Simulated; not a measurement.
Consider CdS in the zinc blende structure (space group F-43m, No. 216; a = 5.927 Å). Axes: x, y, z lie along the cube axes.

Computed with Kohn–Sham DFT with the PBE functional, run with PAW and 420 eV plane waves, spin-orbit coupling left out, earlier PAW set.

Free-standing slabs (2 atom(s) a layer) normal to [110] with 15 Å of vacuum; in-plane cell held at bulk.

One change was made to it. Results:

```tsv
quantity	base	after
gap character	–	direct at Γ
valence-band top at Γ (three highest levels, from the VBM)	0.00, 0.00, 0.00 eV	0.00, -0.22, -0.28 eV
excess energy per area of both faces (slab less bulk energy over the cell's area: twice a surface energy)	–	0.69 J/m²
```

Q: Name the change that was made.
A. 5 layers
B. 4 layers
C. 2 layers
D. 3 layers

A: B, 4 layers. For comparison, the valence-band top at Γ in the other runs: 5 layers gives 0.00, -0.14, -0.19 eV; 3 layers gives 0.00, -0.34, -0.37 eV; 2 layers gives 0.00, -0.65, -0.97 eV.

The excess energy carries the mismatch between the slab's and the bulk's meshes. Whether these cells are dynamically stable was not tested. k-point labels follow each cell's own Brillouin zone.
